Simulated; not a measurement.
A self-consistent single point of TiS₂ (P-3m1, 3 atoms in the cell) with the unnamed code

Computed with PBE (plane waves, PAW; the unnamed code).

The input file:

Unnamed-code input:
```yaml
# TiS2
crystal:
  lattice:
    - [1.669877, -2.892312, 0.000000]
    - [1.669877, 2.892312, 0.000000]
    - [0.000000, 0.000000, 5.582580]
  atoms:
    - { symbol: Ti, position: [0.000000, 0.000000, 0.000000] }
    - { symbol: S, position: [0.333333, 0.666667, 0.250000] }
    - { symbol: S, position: [0.666667, 0.333333, 0.750000] }
basis:
  ecutwfc: 420.0
kpoints:
  mp_grid: { grid: [11, 11, 6] }
hamiltonian:
  xc: pbe
  pseudopotentials: { kind: paw }
scf:
  occupations: { method: fermi_dirac, width: 0.1 }
output:
  forces: true
  eigenvalues: true
  stress: true
```

Log, with long lists cut:

```
WARN the atoms were moved onto the symmetric positions of the space group found under crystal.symmetry.tolerance 1.0e-5 (fractional …
WARN dft: RAYON_NUM_THREADS=1 ignored (pool sized by the plan → 1); use --threads N
Pseudopotentials: kind: paw
Pseudopotential: Ti, paw, valence charge 12
Pseudopotential: S, paw, valence charge 6
Crystal: 3 atoms, lattice volume = 53.926 Å³
Basis set: ecut = 420 eV, 1075 PW (Γ), exchange–correlation on 48×48×80 points (8 copies of the dense FFT grid, shifted against one another)
Bands: 16, of which v1, the nominal top of the filled ones, is band 12 counted from 1 (11 counted from 0)
Symmetry: 12 space group operations
Space group: P-3m1 (ITA 164), of the structure as read, at distance tolerance 3.8e-5 Å
k-points: 84 of 726
Initial density: superposition of atomic densities (neutral atoms: chi_scale 0, normalization atom), corrected by the library's trained network
Initial wavefunctions: pseudopotential atomic-orbital guess
Eigensolver: davidson
Functional: x = pbe(κ = 0.804, μ = 0.2195149727645171), c = pbe(β = 0.06672455060314922)
SCF iter   1: F=—  HF=-4307.594557 eV  |F-HF|=—  |Δ(HF+E_count)|=         —  Δρ=2.87e-3  dr2=7.56e-3  ethr=1.77e-3  ⟨swp⟩=5.0  Hψ=7288  notcnv=0
all-band conjugate gradients solve this SCF's bands
preconditioner: auto → Kerker (q_TF=auto, 2.384 Å⁻¹)
SCF iter   2: F=—  HF=-4307.593210 eV  |F-HF|=—  |Δ(HF+E_count)|=   1.35e-3  Δρ=1.41e-3  dr2=1.93e-3  ethr=3.15e-5  ⟨swp⟩=1.0  Hψ=2016  notcnv=0
SCF iter   3: F=—  HF=-4307.593283 eV  |F-HF|=—  |Δ(HF+E_count)|=   7.34e-5  Δρ=2.07e-4  dr2=8.18e-5  ethr=8.02e-6  ⟨swp⟩=2.0  Hψ=1529  notcnv=0
SCF iter   4: F=—  HF=-4307.593302 eV  |F-HF|=—  |Δ(HF+E_count)|=   1.85e-5  Δρ=7.74e-5  dr2=5.19e-6  ethr=3.41e-7  ⟨swp⟩=2.2  Hψ=1783  notcnv=0
SCF iter   5: F=—  HF=-4307.593302 eV  |F-HF|=—  |Δ(HF+E_count)|=   9.96e-7  Δρ=2.26e-5  dr2=5.24e-7  ethr=2.16e-8  ⟨swp⟩=2.0  Hψ=1842  notcnv=0
SCF iter   6: F=-4307.593303 eV  HF=-4307.593303 eV  |F-HF|=1.30e-8  |Δ(HF+E_count)|=   2.59e-7  Δρ=5.56e-6  dr2=3.22e-8  ethr=4.17e-10  ⟨swp⟩=5.0  Hψ=4732  notcnv=0
SCF 1 converged in 6 iterations: F = -4307.593303 eV  dr2 = 3.22e-8
SCF converged after 6 iterations
Free energy (F): -4307.593303 eV
Harris-Foulkes:  -4307.593303 eV  (|F-HF|=1.30e-8)
Internal energy: -4307.575682 eV  (E = F + TS)
E sigma→0 (E₀):  -4307.584492 eV
Entropy (-TS):   -0.017621 eV (-5.874 meV/atom)
Fermi energy:    8.627976 eV
--- Per-component energies (eV) ---
  E_band       = -195.605174
  E_kinetic    = 489.209769
  E_local      = -1532.704677  (includes V_loc(G=0)·N_el)
  E_nonlocal   = 62.993707
  E_hartree    = 631.810798
  E_xc         = -293.798151
  E_vxc        = -299.641082  (∫ρ·V_xc dr)
  E_paw        = -2247.210749  (= ΣΔE_a)
  E_vpaw       = -179.087491  (= ΣTr[D̂ρ^β])
  E_aug_tail   = 0.000130  (compensation charges beyond the density's cutoff)
  E_ewald      = -1417.876510
  E_smearing   = -0.017621  (= −TS)
  E_closure    = 0.000000  (closes the sum)
  Σ components = -4307.593303   (vs F -4307.593303, Δ=0.00e0)
--- Forces (eV/Å), atoms counted from 1 ---
  atom   1  Ti    -0.00000000     0.00000000     0.00000000
  atom   2  S      0.00000000    -0.00000000     0.60542092
  atom   3  S     -0.00000000     0.00000000    -0.60542092
  max |Σ_I F_I| component: 1.11e-16 eV/Å
--- Stress (GPa, compression-positive) ---
        7.045616      -0.000000       0.000000
       -0.000000       7.045616      -0.000000
        0.000000       0.000000       7.823681
  P = ⅓ Tr σ = 7.3050 GPa (73.050 kbar)
  The stress holds the Pulay correction. Without it, at fixed plane waves, as pw.x and ABINIT print it: P = 7.2946 GPa
--- Band table (eV; the first three rows and the last of 84) ---
  k-point 0: bands = ["-48.7837", "-25.0439", "-24.9834", "-24.9834", "-5.4596", "-3.5672", "2.9650", "5.7273", "5.7273", "8.6701", "8.8095", "8.8095", "9.1910", "9.1910", "9.6202", "12.3786"]
  k-point 1: bands = ["-48.7837", "-25.0439", "-24.9834", "-24.9834", "-5.3840", "-3.7134", "3.2576", "5.7388", "5.7388", "7.9722", "8.7581", "8.7581", "9.1864", "9.1864", "9.9667", "12.4660"]
  k-point 2: bands = ["-48.7837", "-25.0441", "-24.9834", "-24.9834", "-5.1873", "-4.0416", "4.0075", "5.7624", "5.7624", "6.8149", "8.6606", "8.6606", "9.1752", "9.1752", "10.2620", "12.6425"]
  k-point 83: bands = ["-48.7653", "-25.1153", "-25.0819", "-25.0052", "-3.4222", "-3.3167", "3.7997", "3.9952", "4.8777", "5.4565", "6.2962", "6.4983", "9.8071", "10.3067", "10.3444", "12.3072"]
```

The run converged in 6 iterations.

The starting cell has typed, rounded lattice constants, without a prior relaxation at this level. Its lattice was rescaled by a random factor within 2.5 % of one. Spin polarisation is off, so a magnetic state, if there is one, cannot be reached. With a pressure of about 7 GPa the cell is away from its equilibrium volume at this level. The unnamed code's pressure includes its estimate of the finite-basis (Pulay) stress.
